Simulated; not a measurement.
We consider AlB2-type NbB₂, described by PBE (plane waves, PAW).

Numerical settings: plane-wave cutoff 500 eV, no spin polarisation, scalar-relativistic PAW data made under PBE.

Computed at the level's own relaxed cell.

Problem. Estimate the volume per atom, lattice parameter a and c axis length that the calculation returns.

Solution. 
* **volume per atom**: 9.28 Å³/atom
* **lattice parameter a**: 3.110 Å
* **c axis length**: 3.325 Å

Static lattice: no zero-point or thermal effects.

Computing time: around 40 core-seconds (rough).

The program is a first-principles code.
